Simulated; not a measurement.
Cell and atoms of liquid or glassy (it is in mid-quench) Si15B15N35: The frame is taken from the quench, at a set temperature of 2392 K (mean kinetic temperature of the ramp that ends there 2648 K), run with the CHGNet potential and a short-range wall. N atoms were pushed apart under 1.9 Å during the dynamics, to hinder bonds among them. The volume is set by the preparation, not predicted. It is a model cell: composition and starting density were chosen by hand, and all elements were melted together. The stretch lasted under a few ps.

```yaml
crystal:
  lattice:
    - [9.32322, 0.00000, 0.00000]
    - [0.00000, 9.32322, 0.00000]
    - [0.00000, 0.00000, 9.32322]
  atoms:
    - { symbol: Si, position: [0.08492, 0.59807, 0.55925] }
    - { symbol: Si, position: [0.12281, 0.09532, 0.54028] }
    - { symbol: Si, position: [0.39171, 0.74181, 0.36653] }
    - { symbol: Si, position: [0.40050, 0.19639, 0.72664] }
    - { symbol: Si, position: [0.88312, 0.42913, 0.95871] }
    - { symbol: Si, position: [0.62596, 0.83455, 0.49781] }
    - { symbol: Si, position: [0.41574, 0.04996, 0.44553] }
    - { symbol: Si, position: [0.95851, 0.18051, 0.79412] }
    - { symbol: Si, position: [0.24898, 0.75497, 0.06803] }
    - { symbol: Si, position: [0.57528, 0.32715, 0.21976] }
    - { symbol: Si, position: [0.99532, 0.85840, 0.71287] }
    - { symbol: Si, position: [0.84914, 0.16680, 0.07046] }
    - { symbol: Si, position: [0.32707, 0.51987, 0.09760] }
    - { symbol: Si, position: [0.67535, 0.75961, 0.83039] }
    - { symbol: Si, position: [0.81887, 0.03555, 0.31166] }
    - { symbol: B, position: [0.31688, 0.23987, 0.22132] }
    - { symbol: B, position: [0.56714, 0.45899, 0.79226] }
    - { symbol: B, position: [0.47153, 0.98325, 0.71447] }
    - { symbol: B, position: [0.60342, 0.58281, 0.28459] }
    - { symbol: B, position: [0.11409, 0.36300, 0.65627] }
    - { symbol: B, position: [0.86315, 0.49572, 0.19740] }
    - { symbol: B, position: [0.90594, 0.83713, 0.49389] }
    - { symbol: B, position: [0.21388, 0.58993, 0.80163] }
    - { symbol: B, position: [0.31274, 0.00615, 0.94110] }
    - { symbol: B, position: [0.56839, 0.35029, 0.97905] }
    - { symbol: B, position: [0.91545, 0.70751, 0.95376] }
    - { symbol: B, position: [0.86318, 0.95102, 0.98961] }
    - { symbol: B, position: [0.02398, 0.36034, 0.41082] }
    - { symbol: B, position: [0.04132, 0.33724, 0.19762] }
    - { symbol: B, position: [0.16753, 0.84580, 0.48176] }
    - { symbol: N, position: [0.43729, 0.04336, 0.85068] }
    - { symbol: N, position: [0.10561, 0.25242, 0.33063] }
    - { symbol: N, position: [0.94091, 0.35767, 0.78980] }
    - { symbol: N, position: [0.24716, 0.99125, 0.52773] }
    - { symbol: N, position: [0.57610, 0.84704, 0.68646] }
    - { symbol: N, position: [0.54649, 0.65280, 0.41500] }
    - { symbol: N, position: [0.47898, 0.41482, 0.07883] }
    - { symbol: N, position: [0.27192, 0.60303, 0.94841] }
    - { symbol: N, position: [0.89975, 0.58629, 0.06154] }
    - { symbol: N, position: [0.78277, 0.81049, 0.94479] }
    - { symbol: N, position: [0.25102, 0.72553, 0.51731] }
    - { symbol: N, position: [0.77418, 0.88505, 0.42676] }
    - { symbol: N, position: [0.20602, 0.92290, 0.97811] }
    - { symbol: N, position: [0.19649, 0.49833, 0.69003] }
    - { symbol: N, position: [0.69368, 0.47288, 0.22503] }
    - { symbol: N, position: [0.91989, 0.72052, 0.61990] }
    - { symbol: N, position: [0.67879, 0.56419, 0.77339] }
    - { symbol: N, position: [0.03159, 0.86982, 0.42997] }
    - { symbol: N, position: [0.23851, 0.37094, 0.17014] }
    - { symbol: N, position: [0.71438, 0.18869, 0.23486] }
    - { symbol: N, position: [0.86955, 0.01183, 0.13308] }
    - { symbol: N, position: [0.40454, 0.18400, 0.32498] }
    - { symbol: N, position: [0.84803, 0.07321, 0.88899] }
    - { symbol: N, position: [0.35129, 0.68959, 0.19640] }
    - { symbol: N, position: [0.20117, 0.20955, 0.66881] }
    - { symbol: N, position: [0.00937, 0.40805, 0.53498] }
    - { symbol: N, position: [0.49536, 0.10074, 0.60060] }
    - { symbol: N, position: [0.48108, 0.89567, 0.34749] }
    - { symbol: N, position: [0.02003, 0.11866, 0.36257] }
    - { symbol: N, position: [0.50152, 0.32334, 0.81599] }
    - { symbol: N, position: [0.71601, 0.34869, 0.98242] }
    - { symbol: N, position: [0.99230, 0.03934, 0.65727] }
    - { symbol: N, position: [0.98597, 0.29218, 0.05657] }
    - { symbol: N, position: [0.98685, 0.45929, 0.28705] }
    - { symbol: N, position: [0.03512, 0.74093, 0.87537] }
```

Level of theory: PBE, scalar-relativistic without spin-orbit coupling (plane waves to 420 eV, PAW). Sampling: the zone centre alone; Fermi-Dirac width 0.1 eV; no spin polarisation.

Question: What static pressure (without the ions' kinetic part) does the frame have on this sampling and cutoff?

Answer: -1.37 GPa

Question: Which atoms bear the largest forces, and how large is the r.m.s. force component?

Answer: N56 (10.09 eV/Å along [0.23, 0.38, 0.90]), N34 (9.78 eV/Å along [0.68, -0.66, -0.33]), Si14 (9.53 eV/Å along [-0.49, -0.54, -0.68]), B28 (9.07 eV/Å along [0.03, -0.02, -1.00]), N51 (7.75 eV/Å along [0.21, -0.96, 0.16]), Si2 (7.72 eV/Å along [-0.83, 0.52, -0.21]), Si12 (7.69 eV/Å along [-0.44, 0.86, -0.26]), N40 (6.52 eV/Å along [0.76, 0.36, 0.54]). The r.m.s. component is 2.50 eV/Å.
